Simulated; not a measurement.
# Hypothetical CdI2 type HfO2: carrier doping

The reference is HfO2 in the CdI2 type structure (space group P-3m1, No. 164; a hypothetical phase, not in the database extracts checked; layered, stacked along the Cartesian z axis).

```cif
data_HfO2
_chemical_formula_sum 'Hf1 O2'
_space_group_name_H-M_alt 'P 1'
_space_group_IT_number 1
_cell_length_a 3.22663
_cell_length_b 3.22663
_cell_length_c 4.55621
_cell_angle_alpha 90.000
_cell_angle_beta 90.000
_cell_angle_gamma 120.000
loop_
_space_group_symop_operation_xyz
  'x, y, z'
loop_
_atom_site_label
_atom_site_type_symbol
_atom_site_fract_x
_atom_site_fract_y
_atom_site_fract_z
_atom_site_occupancy
Hf1 Hf 0.00000 0.00000 0.00000 1
O1 O 0.33333 0.66667 0.21083 1
O2 O 0.66667 0.33333 0.78917 1
```

Carriers are added at fixed cell with a uniform background, and the atoms are relaxed at each doping, so the gap changes include their shifts. All runs are without spin polarisation, so magnetic states of the doped cells were not tried; the Fermi–Dirac width is that of 300 K.

Computed with DFT with r2SCAN+rVV10, PAW potentials and a 500 eV plane-wave cutoff, scalar-relativistic without spin-orbit coupling.

Notes on the quantities. Fermi level from band edge: Fermi level relative to the doped band's edge (positive inside the band; to 0.05 eV).

```json
[
 {"variant": "undoped", "gap between the host's bands": "4.92 eV", "gap character": "indirect, K–Γ (71 % along) → K", "Fermi level from band edge": "–"},
 {"variant": "electrons 1.5×10^21 cm⁻³", "gap between the host's bands": "4.94 eV", "gap character": "indirect, K–Γ (71 % along) → K", "Fermi level from band edge": "+0.10 eV"},
 {"variant": "electrons 2.0×10^21 cm⁻³", "gap between the host's bands": "4.95 eV", "gap character": "indirect, K–Γ (71 % along) → K", "Fermi level from band edge": "+0.10 eV"},
 {"variant": "electrons 3.0×10^21 cm⁻³", "gap between the host's bands": "4.94 eV", "gap character": "indirect, K–Γ (71 % along) → M", "Fermi level from band edge": "+0.15 eV"},
 {"variant": "electrons 2.0×10^22 cm⁻³", "gap between the host's bands": "4.37 eV", "gap character": "indirect, Γ → M", "Fermi level from band edge": "+0.75 eV"},
 {"variant": "holes 1.5×10^21 cm⁻³", "gap between the host's bands": "4.99 eV", "gap character": "indirect, K–Γ (71 % along) → K", "Fermi level from band edge": "+0.05 eV"},
 {"variant": "holes 2.0×10^21 cm⁻³", "gap between the host's bands": "5.02 eV", "gap character": "indirect, K–Γ (71 % along) → K", "Fermi level from band edge": "+0.05 eV"},
 {"variant": "holes 3.0×10^21 cm⁻³", "gap between the host's bands": "5.07 eV", "gap character": "indirect, K–Γ (71 % along) → M", "Fermi level from band edge": "+0.05 eV"},
 {"variant": "holes 2.0×10^22 cm⁻³", "gap between the host's bands": "5.70 eV", "gap character": "indirect, K–Γ (71 % along) → M", "Fermi level from band edge": "+0.25 eV"}
]
```

Charged cell with a jellium background: band edges are those of the host's band count, energies are not comparable with the neutral cell, and many-body gap narrowing is missing. Spin-orbit coupling, missing from the scalar runs, can matter with Hf. Stability against distortions was not tested.
